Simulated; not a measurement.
The starting structures come from a database of crystals and need not be the phases stable at ambient conditions.

 Where the default PAW files enter, the runs use the earlier of the program's two default sets.

```yaml
crystal:
  lattice:
    - [2.87725, 0.00000, 0.00000]
    - [0.00000, 2.87725, 0.00000]
    - [1.43862, -1.43862, 2.03452]
  atoms:
    - { symbol: Al, position: [0.50000, 0.50000, 0.00000] }
    - { symbol: N, position: [0.00000, 0.00000, 0.00000] }
```

Space group of this cell: Fm-3m, rock salt. The cell is taken as given; by r2SCAN its mean pressure is -6.3 GPa.

All values below come from r2SCAN (plane waves, PAW).

The current runs along the normal of the first two printed vectors; no spin-orbit coupling. Scaled by the factor s: both lengths across the current (ions clamped). Meshes 14×14×14 and 10×10 across the current in all rows.

| s | mean pressure (GPa) | slowest mid-gap decay constant κ (1/Å) |
|---|---|---|
| 0.98 | 4.9 | 0.367 |
| 1.00 | -6.3 | 0.354 |
| 1.02 | -15.3 | ? |

Task: Take the slope of the slowest mid-gap decay constant κ against ln s from the two given rows, extrapolate to s = 1.02, and say what the run there gives.

Result: Slope = (0.367 − 0.354) / ln 0.98 = -0.643 1/Å. The line gives 0.354 + (-0.643) × ln 1.02 = 0.341 1/Å. The run gives 0.340 1/Å, which agrees with the line to about the rounding of the table's values; these digits are too few to measure a curvature.
